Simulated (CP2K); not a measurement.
CP2K run on a sheet of ZrSe₂ (3 atoms in the cell): self-consistent single point.

Method of the run: PBE, GPW, DZVP-MOLOPT-SR-GTH basis, GTH-PBE potentials (GTH_POTENTIALS) in CP2K.

```
ZrSe2
1.0
    3.73673     0.00000     0.00000
   -1.86837     3.23611     0.00000
    0.00000     0.00000    17.09987
Zr Se
1 2
Direct
  0.00000   0.00000   0.50000
  0.33333   0.66667   0.59064
  0.66667   0.33333   0.40936
```

Reference input (self-consistent single point, DFT PBE, GPW, DZVP-MOLOPT-SR-GTH basis, GTH-PBE potentials (GTH_POTENTIALS)): CUTOFF = 500 Ry; REL_CUTOFF = 60 Ry; SMEAR/METHOD = GAUSSIAN; SIGMA = 0.136 eV; KPOINTS/SCHEME = MONKHORST-PACK 7 7 1; XC_FUNCTIONAL = PBE; Zr/BASIS_SET = DZVP-MOLOPT-SR-GTH; Zr/POTENTIAL = GTH-PBE-q12; Se/BASIS_SET = DZVP-MOLOPT-SR-GTH; Se/POTENTIAL = GTH-PBE-q6; METHOD = GPW; EPS_DEFAULT = 1e-11. This run's input differs from it in these lines:

```diff
@@ -40,3 +40,4 @@
     &KPOINTS
-      SCHEME MONKHORST-PACK 7 7 1
+      SCHEME MONKHORST-PACK 4 4 1
+      GAMMA_CENTERED T
     &END KPOINTS
```

Output (repeated stretches shortened):

```
 SCF WAVEFUNCTION OPTIMIZATION

  Step     Update method      Time    Convergence         Total energy    Change
     1 NoMix/Diag. 0.20E+00      -     2.07994383       -66.3909364577 -6.64E+01
     2 Broy./Diag. 0.20E+00      -     0.02466330       -66.3448413319  4.61E-02
     3 Broy./Diag. 0.20E+00      -     0.11965343       -66.1864127766  1.58E-01
     4 Broy./Diag. 0.20E+00      -     0.01430175       -65.9726275025  2.14E-01
     5 Broy./Diag. 0.20E+00      -     0.01387449       -66.0258367700 -5.32E-02
     6 Broy./Diag. 0.20E+00      -     0.00690508       -66.0537711281 -2.79E-02
   [... 23 lines left out ...]
    30 Broy./Diag. 0.20E+00      -     0.00000040       -66.1235738287  3.74E-06
    31 Broy./Diag. 0.20E+00      -     0.00000038       -66.1235751847 -1.36E-06
    32 Broy./Diag. 0.20E+00      -     0.00000033       -66.1235761174 -9.33E-07
    33 Broy./Diag. 0.20E+00      -     0.00000007       -66.1235766798 -5.62E-07
  *** SCF run converged in    33 steps ***

  Overlap energy of the core charge distribution:               0.00000000003915
  Self energy of the core charge distribution:               -126.25418965999854
  Core Hamiltonian energy:                                     28.14103779710858
  Hartree energy:                                              42.12701231058740
  Exchange-correlation energy:                                -10.13736076520495
  Smearing free energy correction:                             -0.00007636236395
  Fermi energy:                                                -0.04650733803603

  Total energy:                                               -66.12357667982117
  Total energy (extrapolated to sigma->0):                    -66.12353849863919

   [... lines left out ...]

 STRESS| Analytical stress tensor [bar]
 STRESS|                        x                   y                   z
 STRESS|      x        2.03764471840E+04  -8.85702907603E-02   2.95143617278E-01
 STRESS|      y       -8.85702907603E-02   2.03763667048E+04  -1.35148421649E-01
 STRESS|      z        2.95143617278E-01  -1.35148421649E-01   1.57029773786E+04
 STRESS| 1/3 Trace                                             1.88185970891E+04
```

The run converged in 33 iterations. Against the reference run the free energy goes up by 37.0 meV/atom, the largest force goes from 0.677 to 0.654 eV/Å and the gap on the mesh goes from 0.508 to 0.423 eV.

The starting cell was generated: these elements placed on a structure prototype, without a prior relaxation; it need not be a known phase or ordering of this composition. Its lattice was rescaled in the plane by a random factor within 2.5 % of one. Values carry the incompleteness of an atom-centred basis.

Cost on one core of a shared machine: roughly 40 s.
